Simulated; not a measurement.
**CuCl under a change: 4 layers**

The reference is CuCl in the zinc blende structure (space group F-43m, No. 216; a = 5.3574 Å). Axes: x, y, z lie along the cube axes.

Modification: a free-standing slab of 4 layers (8 atoms, 2 a layer) is cut normal to [110], with 15 Å of vacuum and the in-plane cell held at bulk.

Calculations: r2SCAN (PAW; 500 eV plane waves; scalar-relativistic without spin-orbit coupling). k-mesh 9×6×1 (Γ-centred); smearing 0.05 eV (Fermi–Dirac), for the changed cell.

- Layer's space group (with vacuum): Pmn2_1 (No. 31)
- Shortest interatomic distance: 2.208 Å (base 2.320 Å)
- Band gap: 1.96 eV (base 0.97 eV)
- Gap character: direct at Γ
- Valence-band top at Γ (three highest levels, from the VBM): 0.00, -0.02, -0.31 eV (base 0.00, 0.00, 0.00 eV)
- Excess energy per area of both faces (slab less bulk energy over the cell's area: twice a surface energy): 0.17 J/m²
- Thickness between the outermost nuclei: 6.26 Å
- Change of the spacing d23 from its bulk value of 1.894 Å: +8.7 %

Final structure:

```xyz
8
Lattice="3.7883 0.0000 0.0000 0.0000 5.3574 0.0000 0.0000 0.0000 20.6824" Properties=species:S:1:pos:R:3 pbc="T T T"
Cl     2.8412     5.2898     7.2132
Cu     0.9471     0.7769     8.1720
Cl     4.7353     8.0877     9.3138
Cu     2.8412     4.5966     9.3094
Cl     6.6295    10.7664    11.3686
Cu     4.7353     7.2753    11.3730
Cl     8.5236    13.3259    13.4692
Cu     6.6295     8.8131    12.5103
```

Cost of the whole job for the changed cell (relaxation, final SCF and bands): around 20 core-minutes (rough).

Slab and bulk use different k-meshes, which limits the precision of the excess energy. No phonon test of stability was made. No Hubbard U is applied. All final runs are without spin polarisation. k-point labels follow each cell's own Brillouin zone.
